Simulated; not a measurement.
## By hand: energy of the reaction between neutral defects in TiC (rock salt, Fm-3m)

We look at the energy of the reaction between neutral defects in TiC (rock salt, Fm-3m). Reaction: cell B + 1/2 H2 (gas) → cell A. A negative value means that the right-hand side lies lower.

A: a supercell of 64 sites of TiC (rock salt, Fm-3m) with two equivalent H atoms sharing one empty C site, on either side of its centre and 1.12 Å apart (each with 5 Ti at 1.76–2.31 Å); spin state with PBE: run without spin.

B: a supercell of 64 sites of TiC (rock salt, Fm-3m) with H on a C site (6 Ti at 2.27 Å); an odd number of electrons; spin state with PBE: no moments.

Setting: static, neutral cells (PAW) whose structures rest at the PBE level. The program runs with its PAW set soft_1. Other levels take these structures. The lattices are those relaxed with PBE, so at other levels the solids can be strained. Larger cells are relaxed from a start prepared with the learned potential CHGNet, on a coarser mesh till forces fall under 0.03 eV/Å, which some starts already meet. A dispersion term (D3(BJ), or D4 for r2SCAN) was computed beside these levels and is taken off wherever the name lacks it. Cell A has symmetry P4/mmm and got no random move, so less symmetric positions, which may lie lower, weren't tried. Cell B has symmetry Pm-3m and got no random move, so less symmetric positions, which may lie lower, weren't tried.

Total energies of the cells in eV, at zero smearing width. They compare only within one column; the weights balance every element.

```
cell              atoms  weight        r2SCAN
----------------  -----  ------  ------------
A: TiC:(2H)_C        65      +1  -88035.31396
B: TiC:H_C           64      −1  -88020.94884
H2 (gas)              2    −1/2     -31.88931
```

r2SCAN: (-88035.31396) − (-88020.94884) − 1/2 × (-31.88931) = 1.580 eV.

What follows from the r2SCAN value: Per mole of the reaction as written, 1.580 eV × 96.485 = 152.4 kJ.
